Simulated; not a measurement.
Start of a relaxation of (Ti,Sn)O2 alloy cell SnTi3O8 (a hypothetical cell built from the polar orthorhombic Pca2_1 type, whose symmetry the Ti/Sn order lowers), prepared with a machine-learned potential:

```yaml
crystal:
  lattice:
    - [5.62400, 0.00006, 0.01140]
    - [0.00020, 9.34409, 0.00006]
    - [0.00984, 0.00000, 5.02986]
  atoms:
    - { symbol: Ti, position: [0.58036, 0.37296, 0.29333] }
    - { symbol: Ti, position: [0.55940, 0.87981, 0.29656] }
    - { symbol: Ti, position: [0.92096, 0.36929, 0.79027] }
    - { symbol: Sn, position: [0.91740, 0.87885, 0.79617] }
    - { symbol: Ti, position: [0.42091, 0.13070, 0.79031] }
    - { symbol: Sn, position: [0.41743, 0.62114, 0.79617] }
    - { symbol: Ti, position: [0.08036, 0.12701, 0.29331] }
    - { symbol: Ti, position: [0.05942, 0.62016, 0.29654] }
    - { symbol: O, position: [0.86940, 0.48744, 0.11648] }
    - { symbol: O, position: [0.87029, 0.99540, 0.14500] }
    - { symbol: O, position: [0.64527, 0.48119, 0.61467] }
    - { symbol: O, position: [0.62711, 0.99244, 0.62326] }
    - { symbol: O, position: [0.14524, 0.01879, 0.61457] }
    - { symbol: O, position: [0.12713, 0.50754, 0.62328] }
    - { symbol: O, position: [0.36934, 0.01252, 0.11649] }
    - { symbol: O, position: [0.37036, 0.50457, 0.14501] }
    - { symbol: O, position: [0.37979, 0.23873, 0.46060] }
    - { symbol: O, position: [0.36215, 0.74524, 0.45852] }
    - { symbol: O, position: [0.13114, 0.23950, 0.95784] }
    - { symbol: O, position: [0.13767, 0.73357, 0.98174] }
    - { symbol: O, position: [0.63115, 0.26048, 0.95785] }
    - { symbol: O, position: [0.63769, 0.76640, 0.98175] }
    - { symbol: O, position: [0.87980, 0.26126, 0.46071] }
    - { symbol: O, position: [0.86215, 0.75470, 0.45853] }
```

These are PBE (plane waves to 420 eV, PAW) values and carry that method's errors. Scalar-relativistic, without spin–orbit coupling; the runs are not spin-polarised. Its k-point mesh 4×2×4, Fermi–Dirac width 0.01 eV.

Held fixed: nothing of the cell; free forces relaxed under 0.03 eV/Å.

Question: What does it relax into, and how much energy is released?

Answer: The energy falls by 0.027 eV, and the end has space group Pc, which the start had and the run cannot lower.

```yaml
crystal:
  lattice:
    - [5.65738, -0.00002, 0.00900]
    - [0.00007, 9.28171, 0.00003]
    - [0.00780, -0.00001, 5.00761]
  atoms:
    - { symbol: Ti, position: [0.57917, 0.37319, 0.29266] }
    - { symbol: Ti, position: [0.55555, 0.87923, 0.29628] }
    - { symbol: Ti, position: [0.92337, 0.36963, 0.78904] }
    - { symbol: Sn, position: [0.91902, 0.87900, 0.79666] }
    - { symbol: Ti, position: [0.42337, 0.13035, 0.78904] }
    - { symbol: Sn, position: [0.41902, 0.62098, 0.79666] }
    - { symbol: Ti, position: [0.07916, 0.12678, 0.29266] }
    - { symbol: Ti, position: [0.05556, 0.62074, 0.29628] }
    - { symbol: O, position: [0.86829, 0.48680, 0.11733] }
    - { symbol: O, position: [0.86964, 0.99623, 0.14425] }
    - { symbol: O, position: [0.64673, 0.48141, 0.61558] }
    - { symbol: O, position: [0.62859, 0.99268, 0.62107] }
    - { symbol: O, position: [0.14672, 0.01856, 0.61558] }
    - { symbol: O, position: [0.12859, 0.50729, 0.62107] }
    - { symbol: O, position: [0.36829, 0.01318, 0.11734] }
    - { symbol: O, position: [0.36964, 0.50375, 0.14425] }
    - { symbol: O, position: [0.37911, 0.23980, 0.46178] }
    - { symbol: O, position: [0.36049, 0.74496, 0.45888] }
    - { symbol: O, position: [0.13195, 0.24026, 0.95910] }
    - { symbol: O, position: [0.13904, 0.73348, 0.98185] }
    - { symbol: O, position: [0.63196, 0.25972, 0.95910] }
    - { symbol: O, position: [0.63904, 0.76649, 0.98185] }
    - { symbol: O, position: [0.87911, 0.26018, 0.46178] }
    - { symbol: O, position: [0.86050, 0.75501, 0.45888] }
```
